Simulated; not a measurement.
Starting geometry of a relaxation of a model of amorphous Ga24O41P2, as a machine-learned potential (CHGNet) left it. It is a model cell: composition and starting density were chosen by hand, and all elements were melted together.

```xyz
67
Lattice="9.4616 0.0000 0.0000 0.0000 9.4616 0.0000 0.0000 0.0000 9.4616" Properties=species:S:1:pos:R:3 pbc="T T T"
Ga     2.2761     3.8860     8.0304
Ga     0.8258     3.8908     1.5327
Ga     1.0596     1.1801     2.8292
Ga     8.2631     8.7713     2.0363
Ga     5.4820     7.7035     2.3206
Ga     1.4356     0.6291     7.1283
Ga     2.6569     5.9616     3.2541
Ga     6.1385     3.9865     5.2481
Ga     0.8859     3.9645     4.6839
Ga     5.4341     7.3666     8.4088
Ga     4.0383     5.0536     0.9586
Ga     7.2687     0.2315     7.4169
Ga     6.1211     0.8645     4.0377
Ga     7.9439     5.8695     3.4473
Ga     1.1706     6.8369     7.8608
Ga     5.8872     0.6856     0.4862
Ga     8.9001     2.0020     9.1970
Ga     6.7471     6.7709     5.9591
Ga     0.5245     7.9874     4.8557
Ga     3.8470     8.1409     5.2920
Ga     5.6767     4.0944     8.1852
Ga     4.1784     1.6244     6.9053
Ga     8.5085     2.0259     5.4680
Ga     8.5110     4.5832     7.7266
O      7.2736     0.4607     5.5164
O      5.5063     0.8781     7.9786
O      7.0660     2.6828     4.3643
O      7.6779     0.5519     9.3402
O      0.8563     8.3332     6.6547
O      9.3266     4.6702     3.1032
O      2.3050     7.4983     4.3374
O      2.1142     9.3162     1.8142
O      4.4665     1.8072     3.8053
O      7.0597     7.8491     7.5261
O      9.0028     1.3152     7.2182
O      1.2445     0.6313     9.0528
O      9.0517     6.1470     8.4037
O      8.4753     6.8828     4.9658
O      2.2401     7.7931     9.1595
O      5.1487     8.5657     3.9870
O      2.1160     5.2266     1.5228
O      9.1026     3.8532     6.0622
O      9.4255     9.1485     3.4927
O      4.4745     1.5651     1.2472
O      3.2212     0.1598     6.2023
O      9.4108     2.1848     1.6344
O      6.7924     0.4304     2.3207
O      7.3105     7.1317     2.2281
O      4.1646     6.4600     2.2839
O      2.4120     2.2744     7.1297
O      4.6346     3.8318     2.3154
O      5.4397     5.7044     9.2341
O      4.8275     7.1325     6.5290
O      5.2596     8.3668     0.5234
O      0.6827     2.0582     4.4861
O      7.4347     3.3471     8.7171
O      2.4670     2.5126     2.4037
O      6.2964     5.5980     4.3372
O      4.9936     3.2650     6.5229
O      6.7945     5.0410     6.8238
O      3.8883     3.7534     9.0025
O      0.6827     3.5683     9.0578
O      2.5139     4.6383     4.4670
O      2.1859     5.4829     7.2068
O      0.0634     8.2087     0.8186
P      4.0335     2.4212     2.4408
P      1.4459     8.8320     0.5197
```

All values below come from PBE, scalar-relativistic without spin-orbit coupling (plane waves to 420 eV, PAW). Sampling: the zone centre alone; Fermi-Dirac width 0.02 eV; no spin polarisation. The cell may change its shape at fixed volume.

Cut-offs for bonds: Ga-Ga 2.68 Å, Ga-O 2.30 Å, Ga-P 2.52 Å, O-O 1.58 Å, O-P 2.08 Å, P-P 2.50 Å. Two cations that share two anions don't count as bonded, nor two that share one unless they lie closer than Ga-Ga 2.61 Å, Ga-P 2.45 Å, P-P 2.29 Å.

### Question
What does the relaxation do?

### Answer
The energy falls by 10 meV/atom in 11 steps, and the largest force component goes from 0.54 to 0.026 eV/Å. The calculation finished and met its thresholds. Stress components of up to 0.1 GPa stay. Mean coordination at one set of cut-offs (metal atoms count anions alone where O, N, F or Cl are present): Ga 4.46 to 4.50, O 2.80 to 2.83, P 4.00 to 4.00.

### Question
Which 6 atoms move most, and how (Å, apart from the cell's own change and a common shift)?

### Answer

```tsv
atom	dx	dy	dz
O36	0.17	-0.03	0.01
Ga4	0.02	-0.11	0.12
O45	-0.07	0.08	-0.12
O65	-0.02	0.15	-0.02
Ga17	-0.11	0.10	0.00
O26	-0.10	-0.08	-0.06
```
